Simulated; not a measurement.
**TaC: C → N**

Start from TaC in the rock salt structure (space group Fm-3m, No. 225; a = 4.462 Å).

The change: full substitution C → N; the structure is relaxed again.

All numbers come from r2SCAN, spin-orbit coupling left out. k-mesh 18×18×18 (Γ-centred); smearing 0.05 eV (Fermi–Dirac).

```tsv
quantity	base	changed	shift
volume per atom	11.11 Å³	10.62 Å³	-0.49 Å³
density	14.42 g/cm³	15.24 g/cm³	+0.82 g/cm³
lattice parameter a	4.462 Å	4.396 Å	-0.066 Å
shortest interatomic distance	2.231 Å	2.198 Å	-0.033 Å
band gap	zero	zero	–
```

Stability against distortions was not tested. All final runs are without spin polarisation. An odd electron count without spin: TaC. This is not the structure that TaN has at room temperature and ambient pressure.
